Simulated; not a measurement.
**O2 on monolayer 1H WS2, one in a 3x3 cell, started at the site 'over W at depth 1.6 Å'**

Host crystal: monolayer 1H WS2, with a band gap (PBE, scalar-relativistic without spin-orbit coupling).

All values below come from PBE with D3(BJ) dispersion (plane waves to 420 eV, PAW).

Set-up: 29 atoms; mesh 2x2x1; 0.01 eV smearing; dipole correction on; 1 atoms held, the rest relaxed; no symmetry held; spin-polarised from one start with parallel moments (other orders not tried), ending with about 2.0 μB a cell; orders that need a larger cell were not tried, no spin-orbit, no U. At the end no host atom lies within bonding distance. In D3-corrected PBE it is, or lies within 0.03 eV of, the lowest of the starts that converged.

```json
{
  "adsorption energy against O2(g)": "-0.11 eV",
  "change_of_the_step_from_the_bottom_to_the_top_vacuum_level_against_the_clean_slab": "-0.008 eV",
  "energy_released_by_relaxation": "2.36 eV",
  "height of the binding atom over the mean of the host atoms within 0.3 Å of the top one": "3.162 Å",
  "magnetic_moment_of_the_cell": "2.00 μB",
  "nearest_host_atoms_of_the_binding_atom": "S at 3.57 Å, S at 3.66 Å, S at 3.78 Å",
  "largest_move_of_a_host_atom": "0.01 Å",
  "cost": "roughly 70 core-minutes"
}
```

A negative adsorption energy means that the adsorbate is more stable on the surface than in its reference.
